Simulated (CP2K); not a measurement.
Worked example: relaxation of cell and atoms of LiCuS2 (Pnnm, 8 atoms in the cell) in CP2K.

Method: CP2K with PBEsol, GPW, DZVP-MOLOPT-SR-GTH basis, GTH-PBE potentials (GTH_POTENTIALS).

```
LiCuS2
1.0
    5.96554     0.00000     0.00000
    0.00000     6.65461     0.00000
    0.00000     0.00000     3.37499
Li Cu S
2 2 4
Direct
  0.00000   0.50000   0.50000
  0.50000   0.00000   0.00000
  0.00000   0.00000   0.00000
  0.50000   0.50000   0.50000
  0.18406   0.85406   0.50000
  0.81594   0.14594   0.50000
  0.68406   0.64594   0.00000
  0.31594   0.35406   0.00000
```

Reference input (self-consistent single point, DFT PBEsol, GPW, DZVP-MOLOPT-SR-GTH basis, GTH-PBE potentials (GTH_POTENTIALS)): CUTOFF = 600 Ry; REL_CUTOFF = 50 Ry; KPOINTS/SCHEME = MONKHORST-PACK 3 3 5; XC_FUNCTIONAL = PBE:PBESOL; Li/BASIS_SET = DZVP-MOLOPT-SR-GTH; Li/POTENTIAL = GTH-PBE-q3; Cu/BASIS_SET = DZVP-MOLOPT-SR-GTH; Cu/POTENTIAL = GTH-PBE-q11; S/BASIS_SET = DZVP-MOLOPT-SR-GTH; S/POTENTIAL = GTH-PBE-q6; METHOD = GPW; EPS_DEFAULT = 1e-10. This run's input differs from it in these lines:

```diff
@@ -2,3 +2,3 @@
   PROJECT scf
-  RUN_TYPE ENERGY_FORCE
+  RUN_TYPE CELL_OPT
   PRINT_LEVEL LOW
@@ -14,2 +14,3 @@
       EPS_DEFAULT 1E-10
+      EXTRAPOLATION USE_GUESS
     &END QS
@@ -22,3 +23,3 @@
       SCF_GUESS ATOMIC
-      EPS_SCF 1E-6
+      EPS_SCF 1E-7
       MAX_SCF 100
@@ -97,2 +98,20 @@
 &END FORCE_EVAL
+&MOTION
+  &CELL_OPT
+    OPTIMIZER BFGS
+    MAX_ITER 60
+    MAX_FORCE 4E-4
+    RMS_FORCE 3E-4
+    EXTERNAL_PRESSURE [GPa] 0
+    PRESSURE_TOLERANCE [bar] 200
+  &END CELL_OPT
+  &PRINT
+    &CELL ON
+    &END CELL
+    &RESTART OFF
+    &END RESTART
+    &RESTART_HISTORY OFF
+    &END RESTART_HISTORY
+  &END PRINT
+&END MOTION
```

Log, with long lists cut:

```
 SCF WAVEFUNCTION OPTIMIZATION

  Step     Update method      Time    Convergence         Total energy    Change
     1 NoMix/Diag. 0.40E+00      -     2.09164827      -151.8960142381 -1.52E+02
     2 Broy./Diag. 0.40E+00      -     0.49027444      -155.8238157000 -3.93E+00
     3 Broy./Diag. 0.40E+00      -     0.06419620      -150.7018077873  5.12E+00
     4 Broy./Diag. 0.40E+00      -     0.03143397      -151.6773862053 -9.76E-01
     5 Broy./Diag. 0.40E+00      -     0.02083561      -152.0255692904 -3.48E-01
     6 Broy./Diag. 0.40E+00      -     0.00353686      -151.7719044073  2.54E-01
   [... 10 lines left out ...]
    17 Broy./Diag. 0.40E+00      -     0.00000035      -151.7369344204 -5.83E-06
    18 Broy./Diag. 0.40E+00      -     0.00000012      -151.7369362476 -1.83E-06
    19 Broy./Diag. 0.40E+00      -     0.00000015      -151.7369358007  4.47E-07
    20 Broy./Diag. 0.40E+00      -     0.00000002      -151.7369355354  2.65E-07
  *** SCF run converged in    20 steps ***

  Overlap energy of the core charge distribution:               0.00000005250340
  Self energy of the core charge distribution:               -238.21802638489800
  Core Hamiltonian energy:                                     65.40533037425952
  Hartree energy:                                              48.76544236236191
  Exchange-correlation energy:                                -27.68968193959928

  Total energy:                                              -151.73693553537242

 ENERGY| Total FORCE_EVAL ( QS ) energy [hartree]           -151.736935779545860

 FORCES| Atomic forces [hartree/bohr]
 FORCES|   Atom     x               y               z               |f|
 FORCES|      1 -9.83564270E-09 -6.67431215E-11 -8.61015940E-11   9.83624600E-09
   [... lines left out ...]
  Total energy:                                              -151.73702514565809
 OPT| Pressure deviation [bar]                                 -15674.4262711118
 OPT| Pressure tolerance [bar]                                    200.0000000000
 OPT| Pressure is converged                                                   NO
  Total energy:                                              -151.73855472993444
 OPT| Pressure deviation [bar]                                      7.8635821274
 OPT| Pressure tolerance [bar]                                    200.0000000000
 OPT| Pressure is converged                                                  YES
 ***                    GEOMETRY OPTIMIZATION COMPLETED                      ***
   [... lines left out ...]
  Core Hamiltonian energy:                                     65.51427655598904
  Hartree energy:                                              48.70463494409663
  Exchange-correlation energy:                                -27.73943989767012

  Total energy:                                              -151.73855472993444

 ENERGY| Total FORCE_EVAL ( QS ) energy [hartree]           -151.738554729934435
```

The run converged. 

Summary of the result:
* **Free energy E − TS**: -4129.0164 eV
* **Top of the valence band (on the code's own zero)**: 4.03 eV
* **Gap on the k-point mesh**: 0.34 eV
* **Pressure**: 0.00 GPa
* **Largest force (vector length)**: 0.002 eV/Å
* **Final cell**: a = 5.812 Å, b = 6.487 Å, c = 3.377 Å, α = β = γ = 90.00°
* **Final volume per atom**: 15.91 Å³
* **Relaxation steps**: 19

The starting cell comes from a database of computed structures (which also holds hypothetical and non-ambient phases and stackings), without a prior relaxation at this level. Values carry the incompleteness of an atom-centred basis. The potentials were made for another functional than the one used.

Cost on one core of a shared machine: roughly 10 min.
